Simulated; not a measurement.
## Sn, response to strain

The reference is Sn in the diamond structure (space group Fd-3m, No. 227; a = 6.656 Å; relaxed with 0.1 eV smearing). Axes: x, y, z lie along the cube axes.

Strains are applied to the cell and any free atomic positions relax; under biaxial strain the out-of-plane vector relaxes too.

Computed with an electronic-structure code, PBE, PAW, cutoff 420 eV, without spin-orbit coupling.

Notes on the quantities. in-plane stress: mean in-plane stress (compression positive); energy relative to the base: free energy F.

| variant | in-plane stress | ratio −ε⊥/ε∥ | energy relative to the base | shortest interatomic distance |
|---|---|---|---|---|
| base | – | – | 0 meV/atom | 2.882 Å |
| biaxial strain −2.50 %, plane normal [111], relaxed out of plane | [?] | [?] | [?] | [?] |
| biaxial strain −1.67 %, plane normal [111], relaxed out of plane | +1.4 GPa | 0.55 | +5.2 meV/atom | 2.854 Å |
| biaxial strain −1.25 %, plane normal [111], relaxed out of plane | +1.0 GPa | 0.55 | +2.9 meV/atom | 2.861 Å |
| biaxial strain −0.83 %, plane normal [111], relaxed out of plane | +0.7 GPa | 0.54 | +1.2 meV/atom | 2.868 Å |
| biaxial strain −0.42 %, plane normal [111], relaxed out of plane | +0.3 GPa | – | +0.3 meV/atom | 2.875 Å |
| biaxial strain +0.42 %, plane normal [111], relaxed out of plane | -0.3 GPa | – | +0.3 meV/atom | 2.884 Å |
| biaxial strain +1.67 %, plane normal [111], relaxed out of plane | -1.2 GPa | 0.54 | +4.8 meV/atom | 2.888 Å |
| biaxial strain +2.08 %, plane normal [111], relaxed out of plane | -1.5 GPa | 0.54 | +7.4 meV/atom | 2.890 Å |
| biaxial strain +2.50 %, plane normal [111], relaxed out of plane | -1.7 GPa | 0.55 | +10 meV/atom | 2.891 Å |

Q: Fill in the withheld entries from the trend.

A: 
- biaxial strain −2.50 %, plane normal [111], relaxed out of plane, in-plane stress: +2.1 GPa
- biaxial strain −2.50 %, plane normal [111], relaxed out of plane, ratio −ε⊥/ε∥: 0.56
- biaxial strain −2.50 %, plane normal [111], relaxed out of plane, energy relative to the base: +12 meV/atom
- biaxial strain −2.50 %, plane normal [111], relaxed out of plane, shortest interatomic distance: 2.841 Å

No phonon test of stability was made.
